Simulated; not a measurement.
**ZnO, alloy series**

Take ZnO in the wurtzite structure (space group P6_3mc, No. 186; a = 3.2799 Å, c = 5.2941 Å) as the base.

The other end (x = 1) is ZnS in the wurtzite structure (space group P6_3mc, No. 186): 20.19 Å³/atom, gap 2.07 eV.

S replaces a fraction x of O; each row is one arrangement (x, atoms in the cell, starting space group or random), fully relaxed.

Method: PBE, without spin-orbit coupling, earlier PAW set.

Notes on the quantities. bowing parameter b of this ordering: Eg = [1−x] Eg[0] + x Eg[1] − b x [1−x]; mixing energy: relative to ZnO and ZnS in the same proportions; the P3m1 value is rounded to 0.01 eV.

```csv
case,bowing parameter b of this ordering,mixing energy
"x(S) = 0.333, 12 atoms, P31m",2.6 eV,?
"x(S) = 0.333, 12 atoms, R3",2.5 eV,+95 meV/atom
"x(S) = 0.333, 12 atoms, P3m1",–,+0.11 eV/atom
"x(S) = 0.5, 8 atoms, Cm",3.1 eV,+105 meV/atom
"x(S) = 0.667, 12 atoms, Cmc2_1",3.8 eV,+93 meV/atom
"x(S) = 0.667, 12 atoms, Cm",5.6 eV,+92 meV/atom
"x(S) = 0.833, 12 atoms, P31m",3.1 eV,+33 meV/atom
```

### Question
Fill in the withheld entries from the trend.

### Answer

- x(S) = 0.333, 12 atoms, P31m, mixing energy: +85 meV/atom

These are small ordered cells, not random alloys; other orderings at the same x differ. No phonon test of stability was made. All final runs are without spin polarisation. The zero or small gap of Zn3SO2 can change with the level of theory.
